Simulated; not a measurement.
```yaml
crystal:
  lattice:
    - [3.77091, 0.00000, 0.00000]
    - [-1.88546, 3.26571, 0.00000]
    - [0.00000, 0.00000, 29.06000]
  atoms:
    - { symbol: Se, position: [0.66667, 0.33333, 0.30198] }
    - { symbol: Ga, position: [0.33333, 0.66667, 0.34261] }
    - { symbol: Ga, position: [0.33333, 0.66667, 0.42676] }
    - { symbol: Se, position: [0.66667, 0.33333, 0.46733] }
    - { symbol: Se, position: [0.66667, 0.33333, 0.59162] }
    - { symbol: Zr, position: [0.33333, 0.66667, 0.64602] }
    - { symbol: Se, position: [0.00000, 0.00000, 0.70062] }
```

Methods: PBE+D3(BJ) (plane waves to 420 eV, PAW); PBE+D3(BJ) with spin-orbit coupling (plane waves to 420 eV, PAW); HSE06 (plane waves to 420 eV, PAW). Geometries and values that name no level are of the first. Values not marked SOC have no spin–orbit coupling; PBE gaps are too small against experiment. Its k-point mesh 9×9×1, Fermi–Dirac width 0.01 eV. HSE06 ran on meshes of its own (9×9×1); its edges and gaps are taken over the mesh and over extra points off it, mostly where PBE has its edges. A dipole correction is on.

Task: Name the layers and their stacking, and give its binding, gap and band alignment.

Result: ZrSe2 (1×1) on GaSe (1×1), started at antiparallel, shifted by (1/3,2/3) (ZrSe2 octahedral (1T); facing Se atop Se, which symmetry holds and which is mostly a maximum against sliding; layers strained to one cell).
- step of the vacuum level across the stack (top less bottom): +0.21 eV
- in-plane strain of ZrSe2 against the same sheet relaxed alone: +0.4 %
- interaction energy of the frozen layers: -15.3 meV/Å²
- interaction energy without the D3 term at this geometry: +2.3 meV/Å²
- PBE gap over the mesh and listed points off it: 0.45 eV, indirect (lowest direct gap 1.13 eV)
- valence and conduction edges under the vacuum level of the lower face: 5.39 and 4.94 eV
- HSE06 gap at the same geometry: 1.10 eV
- PBE+SOC gap at the same geometry: 0.30 eV
- valence and conduction offsets, upper less lower, from the shift of the potential inside the sheets: +0.47 and -1.13 eV
- pair of offsets from the separate layers' vacuum levels: +0.27 and -1.33 eV
- alignment: type I (straddling)
